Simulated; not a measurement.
**Effect of P → Sb on P**

Base system: P in the black-P type structure (space group Cmce, No. 64; a = 3.302 Å, b = 10.691 Å, c = 4.467 Å; layered, stacked along the Cartesian y axis).

The change: every P is replaced by Sb; the structure is relaxed again.

Computed with DFT with r2SCAN+rVV10, PAW potentials and a 500 eV plane-wave cutoff, no spin-orbit coupling. Γ-centred 12×12×10 mesh, Fermi–Dirac width 0.05 eV, for the changed cell.

```csv
quantity,base,changed,shift
volume per atom,19.71 Å³,31.92 Å³,+12.21 Å³
density,2.61 g/cm³,6.33 g/cm³,+3.72 g/cm³
space group,Cmce (No. 64),Cmce (No. 64),–
shortest interatomic distance,2.213 Å,2.860 Å,+0.6477 Å
band gap,zero,zero,–
```

Final structure:

```
CELL_PARAMETERS angstrom
      2.14354    -6.15860     0.00000
      2.14354     6.15860     0.00000
      0.00000     0.00000     4.83656
ATOMIC_POSITIONS crystal
  Sb 0.38554 0.61446 0.54975
  Sb 0.61446 0.38554 0.45025
  Sb 0.88554 0.11446 0.95025
  Sb 0.11446 0.88554 0.04975
```

Cost of the whole job for the changed cell (relaxation, final SCF and bands): around 30 core-minutes (rough).

Spin-orbit coupling, missing from the scalar runs, can matter with Sb. Stability against distortions was not tested. As relaxed here, Sb is a hypothetical phase, not in the database extracts checked. Gaps under 0.05 eV, about the width of the smearing, are given as zero. The zero or small gap of P can change with the level of theory.
